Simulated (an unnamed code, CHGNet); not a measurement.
For PbF4 (I4/mmm, No. 139), the machine-learned potential CHGNet-r²SCAN (trained on r²SCAN data) gives:

| Quantity | Result |
|---|---|
| lattice parameter a | 4.309 Å |
| lattice parameter c | 7.797 Å |

Task: What does r²SCAN in the unnamed code (PAW) give for the same quantities?

Result: 
- lattice constant a: 4.295 Å (shrinks by 0.3 %)
- lattice parameter c: 7.959 Å (grows by 2.1 %)

Changes are worked out from the printed values.

Unless a cell is named, each level is at its own relaxed cell (CHGNet-r²SCAN 14.48, r²SCAN 14.68 Å³/atom).

Levels without +SOC leave out spin–orbit coupling, which shifts energies and cells of such heavy elements.

The unnamed code's density-functional and Hartree–Fock values are scalar-relativistic unless marked +SOC, with PAW data made under PBE.

The unnamed code is a quantum-chemistry and plane-wave program.
